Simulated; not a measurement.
Ta2O5 (I4/mmm, No. 139, 7 atoms in the cell; start mp-1218001), treated with r²SCAN (plane waves, PAW).

Run with plane-wave cutoff 560 eV, 10×10×10 k mesh, Fermi–Dirac smearing 0.01 eV, scalar-relativistic PAW data made under PBE.

Cell (relaxed at this level):

```cif
data_O5Ta2
_chemical_formula_sum 'Ta2 O5'
_space_group_name_H-M_alt 'P 1'
_space_group_IT_number 1
_cell_length_a 6.04819
_cell_length_b 6.04819
_cell_length_c 6.04819
_cell_angle_alpha 128.589
_cell_angle_beta 128.589
_cell_angle_gamma 75.672
loop_
_space_group_symop_operation_xyz
  'x, y, z'
loop_
_atom_site_label
_atom_site_type_symbol
_atom_site_fract_x
_atom_site_fract_y
_atom_site_fract_z
_atom_site_occupancy
Ta1 Ta 0.19723 0.19723 0.00000 1
Ta2 Ta 0.80277 0.80277 0.00000 1
O1 O 0.00000 0.00000 0.00000 1
O2 O 0.50000 0.00000 0.00000 1
O3 O 0.00000 0.00000 0.50000 1
O4 O 0.00000 0.50000 0.00000 1
O5 O 0.50000 0.50000 0.50000 1
```

Q: What does this level give for the band gap?

A: 
* **band gap**: 2.15 eV

Spin–orbit coupling is not included.

Static lattice: no zero-point or thermal effects.

A start named mp-… is a Materials Project structure, which need not be a measured phase.

The program is a quantum-chemistry and plane-wave code.
